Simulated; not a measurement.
The parent structure is KNbO$_{3}$ in the cubic perovskite structure (space group Pm-3m, No. 221; a = 3.986 Å). Axes: x, y, z lie along the cube axes.

Modification: uniaxial strain ε_zz = −0.75 %, all other strain components held at zero, atoms relaxed at fixed cell.

Levels (PAW): PBEsol (420 eV, no SOC); r2SCAN (500 eV, no SOC).

The geometry is relaxed with PBEsol.

| Quantity | Result |
|---|---|
| PBEsol band gap | 1.53 eV |
| PBEsol smallest direct gap | 2.18 eV |
| PBEsol pressure | 1.47 GPa |

### Question
How does going to r2SCAN change the band gap, smallest direct gap and pressure?

### Answer
The band gap rises by 0.44 eV to 1.97 eV; the smallest direct gap goes up by 0.472 eV (2.18 eV → 2.66 eV); the pressure increases by 1.545 GPa (1.47 GPa → 3.02 GPa).

Single points use the geometry relaxed with PBEsol. Their cutoffs differ, which shifts pressures a little. Stability against distortions was not tested. Many cubic perovskites are stable only at high temperature; tilts and polar distortions were not tested. This is not the structure that KNbO3 has at room temperature and ambient pressure.
